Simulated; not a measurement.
**BaS: strain along the normal**

BaS (rock salt, Fm-3m, 33.212 Å³/atom at rest) under an equal strain ε in the (001) plane with the normal axis free, as in a coherent film. PBE in a plane-wave DFT program (PAW, default set), 420 eV, 9×9×9 Γ-centred mesh, Fermi-Dirac smearing 0.05 eV; ions are relaxed within the symmetry of each cell.

Here s stands for strain and y for normal strain.

```
strain (%)  normal strain (%)
----------  -----------------
-3.00                       ?
-1.50                    0.60
-1.00                    0.39
-0.50                    0.20
0.00                     0.00
0.50                    -0.21
1.00                    -0.41
1.50                    -0.59
```

Fit y of the 7 rows that show it with a straight line. Means: s 0, y -0.003. About the means, the sum of products is -2.7900 and the sum of squares of s is 7.0000; the slope is their ratio. Least squares gives y = -0.003 - 0.3986·s. Residuals (row less fit): 0.005, -0.006, 0.004, 0.003, -0.008, -0.008, 0.011; standard error 0.008 (degrees of freedom: 5). The slope, -0.40, is the elastic response of the normal axis, −2C12/C11 for this plane.

Task: Estimate the missing y (s = -3.00); what did the run itself give?

Result: y = -0.003 - 0.3986 × (-3.0) = 1.193%. The calculation gives 1.23%, 0.037% above the prediction (2.0 % of the range of y with this row included). The row lies outside the fitted rows, so this is an extrapolation. From the scatter of the fitted rows alone, a prediction at this place has a standard error of 0.013%, so the miss is 2.8 times that.

One order more, fitted to all 13 runs of the series, follows each within 0.01, so the miss is the next term of a smooth law. Rows are the converged runs of the series near zero and its far end; series whose fitted rows scatter by over a few per cent of the range, as at a crossing or softening among them, aren't shown in this form. Most that stay on the fit to the last digits aren't either.
